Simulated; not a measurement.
The reference is BN in the h-BN type structure (space group P6_3/mmc, No. 194; layered, stacked along the Cartesian z axis).

```
CELL_PARAMETERS angstrom
      2.50046     0.00000     0.00000
     -1.25023     2.16546     0.00000
      0.00000     0.00000     6.41170
ATOMIC_POSITIONS crystal
  B  0.33333 0.66667 0.25000
  B  0.66667 0.33333 0.75000
  N  0.33333 0.66667 0.75000
  N  0.66667 0.33333 0.25000
```

Levels (PAW): PBEsol-D3(BJ) (420 eV, no SOC); r2SCAN (500 eV, no SOC).

Its gap is 4.08 eV with PBEsol-D3(BJ) and 4.75 eV with r2SCAN.

It is then changed as follows: a hydrostatic pressure of 18 GPa.

With PBEsol-D3(BJ) the gap becomes 3.80 eV.

Q: If the r2SCAN correction stayed the same, what would the r2SCAN gap be, and what does the r2SCAN run give?

A: A rigid correction of +0.67 eV gives 4.47 eV. The r2SCAN run gives 4.54 eV, so the correction itself changes by +0.07 eV.

Single points use the geometry relaxed with PBEsol-D3(BJ). From pressure 18 GPa on, the axis ratios lie over 15 % from the base's, so the cell there is far from its starting form. Load acts through the strain it causes; cell and atoms are relaxed under it. Whether these cells are dynamically stable was not tested. No other phases were tried under pressure. No dispersion term is included in some or all runs, though the crystal is layered or molecular.
